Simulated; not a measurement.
A geometry from early in the relaxation of a constructed model of the (111) surface of fcc Al, p(2x2) surface alloy, Sb on one Al site of the top plane (bottom of the slab: a bare face, its two planes held).

```
CELL_PARAMETERS angstrom
      5.71619     0.00000     0.00000
     -2.85810     4.95037     0.00000
      0.00000     0.00000    28.00000
ATOMIC_POSITIONS crystal
  Al 0.16667 0.83333 0.29116
  Al 0.16667 0.33333 0.29116
  Al 0.66667 0.83333 0.29116
  Al 0.66667 0.33333 0.29116
  Al 0.33333 0.66667 0.37450
  Al 0.33333 0.16667 0.37450
  Al 0.83333 0.66667 0.37450
  Al 0.83333 0.16667 0.37450
  Al 0.49968 0.50032 0.45747
  Al 0.49968 0.99936 0.45747
  Al 0.00064 0.50032 0.45747
  Al 0.00000 0.00000 0.45722
  Al 0.66667 0.33333 0.54085
  Al 0.66657 0.83329 0.54106
  Al 0.16672 0.33343 0.54106
  Al 0.16672 0.83329 0.54106
  Al 0.83086 0.16913 0.62323
  Al 0.83087 0.66173 0.62323
  Al 0.33827 0.16913 0.62323
  Al 0.33333 0.66667 0.62425
  Sb 0.00000 0.00000 0.71580
  Al 0.00000 0.50000 0.70855
  Al 0.50000 0.00000 0.70855
  Al 0.50000 0.50000 0.70855
```

Set-up: 24 atoms, 11.7 Å thick at the start; mesh 8x8x1; 0.1 eV smearing; dipole correction on; one frame; symmetry of the start imposed; no spin, no spin-orbit, no U.

Task: Which of the free atoms feel forces over three tenths of the largest in PBE, and what are they? Held atoms (counted from 1): 1, 2, 3, 4, 5, 6, 7, 8.

Result: 

```
atom  Fx (eV/Å)    Fy    Fz
----  ---------  ----  ----
Sb21       0.00  0.00  0.58
```
